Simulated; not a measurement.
## A computed series for ZnS: response to strain

Base system: ZnS in the wurtzite structure (space group P6_3mc, No. 186).

```xyz
4
Lattice="3.8451 0.0000 0.0000 -1.9226 3.3300 0.0000 0.0000 0.0000 6.3057" Properties=species:S:1:pos:R:3 pbc="T T T"
Zn     1.9226     1.1100     6.3047
Zn     0.0000     2.2200     3.1519
S      1.9226     1.1100     3.9432
S      0.0000     2.2200     0.7904
```

Cartesian axes are those of the cell as printed.

Strains are applied to the cell and any free atomic positions relax; under biaxial strain the out-of-plane vector relaxes too.

All numbers come from PBE, scalar-relativistic without spin-orbit coupling.

Notes on the quantities. pressure: mean of the normal stresses, compression positive.

```csv
variant,band gap,pressure,volume per atom
base,2.08 eV,0.00 GPa,20.18 Å³
"biaxial strain −1.34 %, plane normal [001], relaxed out of plane",2.09 eV,___,19.80 Å³
isotropic strain +1.38 %,1.90 eV,___,21.03 Å³
isotropic strain +2.93 %,1.71 eV,-4.94 GPa,22.01 Å³
uniaxial strain ε_xx = +2.68 %,1.94 eV,-1.72 GPa,20.73 Å³
uniaxial strain ε_zz = +3.20 %,1.85 eV,___,20.83 Å³
```

Q: Complete the table.

A: 
- biaxial strain −1.34 %, plane normal [001], relaxed out of plane, pressure: 1.35 GPa
- isotropic strain +1.38 %, pressure: -2.60 GPa
- uniaxial strain ε_zz = +3.20 %, pressure: -2.06 GPa

Stability against distortions was not tested.
